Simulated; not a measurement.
Consider AgCl in the rock salt structure (space group Fm-3m, No. 225; a = 5.447 Å). Axes: x, y, z lie along the cube axes.

Method: PBEsol, PAW, 420 eV (no SOC).

Before the change:

| Quantity | Result |
|---|---|
| Band gap | 0.72 eV |

One thing is altered: biaxial strain −0.42 %, plane normal [111], relaxed out of plane (Cartesian); in-plane vectors clamped, the third vector and the atoms free.

Predict the new in-plane stress and band gap.

The mean in-plane stress (compression positive) comes out as +0.1 GPa; the band gap falls by 0.01 eV to 0.71 eV.

Gaps are Kohn–Sham eigenvalue differences; semilocal functionals usually give less than the measured gap. No phonon test of stability was made.
